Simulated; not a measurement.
Start from InAs in the zinc blende structure (space group F-43m, No. 216).

```
CELL_PARAMETERS angstrom
      0.00000     3.09317     3.09317
      3.09317     0.00000     3.09317
      3.09317     3.09317     0.00000
ATOMIC_POSITIONS crystal
  In 0.00000 0.00000 0.00000
  As 0.25000 0.25000 0.25000
```

Cartesian axes are those of the cell as printed.

Method: PBE (plane waves to 420 eV, PAW, no SOC).

Base values:

* **Pressure**: 0.0 GPa

It is then changed as follows: tensile biaxial strain of 2.50 % in the plane normal to [111], as in epitaxy on a mismatched substrate; the out-of-plane cell vector and the atoms relax.

Problem. Estimate the effect on the valley order.

Solution. The valley order (the lowest conduction-band minima on the path, energy above the VBM, named in the base's zone) is Γ 0.05 eV; L along [111] 0.38 eV; L along [1-1-1] 0.74 eV; X along [001] 1.54 eV.

Problem. Estimate the effect on the energy relative to the base.

Solution. The energy grows by 11 meV/atom.

Problem. Estimate the effect on the pressure.

Solution. The pressure (mean of the normal stresses, compression positive) goes from zero to -1.6 GPa.

Whether these cells are dynamically stable was not tested. The final runs are not spin-polarised. Gaps under 0.05 eV, about the width of the smearing, are given as zero.

The program is a quantum-chemistry and plane-wave code.
